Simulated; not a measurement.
A structure of (In,Ga)2O3 alloy cell Ga5In3O12 (bixbyite start) off equilibrium:

```xyz
40
Lattice="-4.8725 4.8771 4.8835 4.8638 -4.8592 4.8569 4.8830 4.8697 -4.8657" Properties=species:S:1:pos:R:3 pbc="T T T"
Ga    -2.3743     2.5198     2.3766
Ga     2.3846     2.4491     2.4478
Ga     2.4092    -2.4235     2.4914
In     2.4741     2.3663    -2.4047
Ga     0.0082     2.4967     4.5264
Ga     0.3453     4.8478     2.4911
In     4.5994     4.9361    -2.4954
Ga     2.3893     0.3127     4.8231
Ga    -2.3709     4.5098     4.8606
In     0.0342     7.2805     0.3068
In     0.2845     0.0140     7.3236
In     2.4863     4.5686     0.0478
In     4.5256    -0.0071     2.3717
Ga     7.2546     0.3989    -0.0323
Ga     4.9040     2.3917     0.3326
Ga     4.8154    -2.3886     4.6005
O      3.3928     6.1697    -1.0925
O      1.0101     3.3189     1.2393
O     -1.1512     1.6482     1.0829
O      5.8962     1.5260    -1.1149
O      3.9185     3.3558    -1.0927
O      1.1939     1.1761     3.3710
O     -1.1045     3.8700     3.3619
O      3.3196     3.8350     5.8653
O      1.0728     1.5237     5.8973
O      3.7250     3.6001     1.5983
O      6.1375     3.3142     3.6924
O     -1.0981     3.2492     5.9510
O      3.6632     1.5462     3.6824
O      6.1046     1.1401     1.4899
O      3.6276     6.0225     3.4145
O      5.9444    -1.1478     3.4508
O      1.4988     3.7896     3.8215
O      1.5035    -1.1461     5.8626
O      1.3002    -1.0661     1.4913
O     -1.1291     5.7753     1.4525
O      3.3646     1.1395     0.9253
O      3.2770    -1.1543     3.8132
O      1.4230     1.1100    -0.9033
O      1.5509     5.9946     1.2933
```

All values below come from PBE (plane waves to 420 eV, PAW). Scalar-relativistic, without spin–orbit coupling. Its k-point mesh 3×3×3, Fermi–Dirac width 0.01 eV.

What forces act on the atoms (eV/Å, in the order given), and what is the pressure?


```tsv
atom	Fx	Fy	Fz
Ga1	-0.012	-0.012	0.015
Ga2	-0.017	0.002	0.062
Ga3	0.027	-0.002	-0.025
In4	-0.064	-0.033	0.031
Ga5	0.008	-0.039	-0.126
Ga6	0.046	-0.009	-0.031
In7	-0.070	0.153	0.086
Ga8	0.082	0.049	0.036
Ga9	-0.021	0.014	0.012
In10	0.045	-0.016	0.054
In11	0.109	-0.066	0.027
In12	-0.091	-0.122	0.109
In13	-0.191	0.005	0.001
Ga14	-0.031	0.033	-0.061
Ga15	-0.006	0.042	0.053
Ga16	0.106	0.032	-0.111
O17	-0.011	-0.138	0.031
O18	-0.030	-0.037	0.003
O19	0.049	0.023	-0.056
O20	0.034	0.004	0.058
O21	-0.038	0.008	0.026
O22	-0.112	-0.007	-0.101
O23	0.060	-0.043	-0.042
O24	0.104	0.049	0.039
O25	-0.006	-0.023	-0.018
O26	0.051	0.106	-0.054
O27	-0.036	-0.022	0.034
O28	-0.009	0.057	0.018
O29	0.118	-0.029	0.055
O30	-0.092	0.010	0.039
O31	0.069	-0.006	-0.029
O32	0.031	0.046	-0.028
O33	0.036	0.086	-0.030
O34	0.041	0.075	-0.062
O35	-0.139	0.029	0.025
O36	0.005	0.076	0.058
O37	0.029	-0.142	0.016
O38	-0.085	0.075	-0.013
O39	-0.025	-0.153	-0.028
O40	0.036	-0.074	-0.072
```

Pressure: -0.31 GPa.
